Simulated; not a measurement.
**How far to go with the k-point mesh: a (110) slab of MoP (cut from a parent of space group no. 187; 10 atoms in the cell)**

```yaml
crystal:
  lattice:
    - [3.17273, 0.00000, 0.00000]
    - [0.00000, 5.58596, 0.00000]
    - [0.00000, 0.00000, 20.45008]
  atoms:
    - { symbol: Mo, position: [0.00000, 0.25000, 0.34230] }
    - { symbol: P, position: [0.50000, 0.58333, 0.34230] }
    - { symbol: Mo, position: [0.00000, 0.75000, 0.42115] }
    - { symbol: P, position: [0.50000, 0.08333, 0.42115] }
    - { symbol: Mo, position: [0.00000, 0.25000, 0.50000] }
    - { symbol: P, position: [0.50000, 0.58333, 0.50000] }
    - { symbol: Mo, position: [0.00000, 0.75000, 0.57885] }
    - { symbol: P, position: [0.50000, 0.08333, 0.57885] }
    - { symbol: Mo, position: [0.00000, 0.25000, 0.65770] }
    - { symbol: P, position: [0.50000, 0.58333, 0.65770] }
```

Method: PBEsol, default PAW files made with PBE (plane waves).

Base settings: basis.ecutwfc = 420 eV; kpoints.mp_grid.grid = 6 3 1; hamiltonian.xc = pbesol; hamiltonian.pseudopotentials = {kind: paw} (the program's default PAW files); scf.occupations.method = gaussian; scf.occupations.width = 0.1 eV.

Only quantities that move along the ladder and can be compared are tabulated.

The count of work is k-points × plane waves × bands × iterations; it is no time. Core times come from one kind of shared machine, to one figure; runs under 30 s give none.

The starting cell comes from a database of computed structures (which also holds hypothetical and non-ambient phases and stackings), without a prior relaxation at this level. The slab is cut from that crystal, and its faces are unrelaxed. Its lattice was rescaled by up to half a per cent. Spin polarisation is off; with an odd number of electrons in the cell that forces a metal, and a magnetic state may lie lower. In the base run, forces exceed 1 eV/Å. Without a gap this mesh is coarse (it stands for a supercell whose shortest in-plane vector is 17 Å).

Steps (kpoints.mp_grid.grid): 2 1 1; 2 2 1; 3 2 1; 4 2 1; 4 3 1; 5 3 1; 6 3 1; 7 4 1; 8 5 1; 9 5 1; 10 6 1; 12 7 1; 14 8 1; 17 10 1; 19 11 1; 23 13 1; 27 15 1.

Task: What is the coarsest kpoints.mp_grid.grid that holds the free energy within 2 meV/atom of the last step, with all finer ones?

Result: 8 5 1, at 0.13 of the last step's count of work; the step before is off by 2.8 meV/atom.

Task: What is the coarsest kpoints.mp_grid.grid that holds the forces within 0.01 eV/Å of the last step, with all finer ones?

Result: 17 10 1, at about 0.4 of the last step's time; the step before is off by 0.019 eV/Å.

| kpoints.mp_grid.grid | free energy less the last step's (meV/atom) | largest difference of a force vector from the last step's (eV/Å) | count of work / last | core time / last (rough) |
|---|---|---|---|---|
| 2 1 1 | 255.02 | 0.928 | 0.026 | – |
| 2 2 1 | 195.09 | 1.066 | 0.052 | – |
| 3 2 1 | 42.56 | 0.580 | 0.040 | – |
| 4 2 1 | 1.39 | 0.316 | 0.060 | – |
| 4 3 1 | -10.05 | 0.218 | 0.060 | – |
| 5 3 1 | -12.74 | 0.076 | 0.060 | – |
| 6 3 1 | -12.29 | 0.089 | 0.079 | – |
| 7 4 1 | -2.75 | 0.073 | 0.11 | – |
| 8 5 1 | -1.07 | 0.057 | 0.13 | – |
| 9 5 1 | -0.32 | 0.046 | 0.13 | – |
| 10 6 1 | 0.50 | 0.040 | 0.21 | 0.2 |
| 12 7 1 | 0.70 | 0.022 | 0.25 | 0.2 |
| 14 8 1 | 0.29 | 0.019 | 0.36 | 0.3 |
| 17 10 1 | 0.01 | 0.008 | 0.48 | 0.4 |
| 19 11 1 | -0.04 | 0.009 | 0.54 | 0.4 |
| 23 13 1 | -0.03 | 0.003 | 0.75 | 0.8 |
| 27 15 1 | 0.00 | 0.000 | 1.0 | 1 |

Two neighbours can agree and both be off: 5 3 1 and 6 3 1 differ by 0.45 meV/atom in the free energy, yet lie about 12 meV/atom from the last step.

Keys are those of the program.
